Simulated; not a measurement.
A stack in vacuum: Zr-slab (1×1, four atomic layers) on WSe2 (1×1), started at parallel, shifted by (1/3,2/3) (WSe2 trigonal-prismatic (1H); facing Zr atop Se, held by symmetry; layers strained to one cell); relaxed within this registry from a spacing of 2.9 Å, and another start can end elsewhere.

Methods: PBE+D3(BJ) (plane waves to 420 eV, PAW); PBE (plane waves to 420 eV, PAW); r2SCAN (plane waves to 500 eV, PAW). Geometries and values that name no level are of the first. No spin–orbit coupling; with elements this heavy it can move edges by tenths of an eV. Its k-point mesh 15×15×1, Fermi–Dirac width 0.05 eV. A dipole correction is on.

### Question
Predict its spacing, binding and band alignment.

### Answer
The gap between facing atomic planes comes out as 2.79 Å and the step of the vacuum level across the stack (top less bottom) is -0.01 eV. The in-plane strain of Zr-slab against the same thin slab relaxed alone comes out as +4.3 % and the interaction energy of the frozen layers is -97.3 meV/Å². The interaction energy without the D3 term at this geometry is -45.9 meV/Å² and the interaction energy at r2SCAN, without a dispersion term, at this geometry is -55.1 meV/Å². The spacing and interaction energy when relaxed at plain PBE comes out as 2.9 Å and -48.5 meV/Å². The work functions of the lower and upper faces comes out as 4.15 and 4.14 eV, the estimate of the barrier from a rigid shift of the sheet's edges comes out as withheld, since binding this strong or this close can mix the sheet's bands with the metal's and the work function of the free Zr-slab face is 4.14 eV. The electron barrier by the Schottky–Mott rule, from the layers frozen as in the stack comes out as 0.72 eV.
